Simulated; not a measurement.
## extra hole seeded on Cl in rock-salt NaCl

Method: PBE, PAW (plane waves to 420 eV). Set-up: 64-site cell; Γ-point k-points; start: hole seeded on Cl; zone-centre errors of half an eV possible; relaxed from one start, so a lower configuration may exist.

Neighbours after relaxation, in Å: of the Cl atom: Na 2.85, Na 2.85, Na 2.85, Na 2.85, Na 2.85, Na 2.85.

```
charge  moment (μB)  largest move off a lattice site (Å)
------  -----------  -----------------------------------
+1†      fractional                                 0.00
```

† Not settled in this cell, so no level is given: charge +1: fractional moment.

In this PBE run the hole isn't trapped on one atom: none holds more than 0.02 μB. PBE's self-interaction error favours such spread-out holes. In real NaCl, a hole self-traps at low temperature on a pair of Cl atoms that move together (the V_K centre).

All states together cost roughly 7 core-minutes.
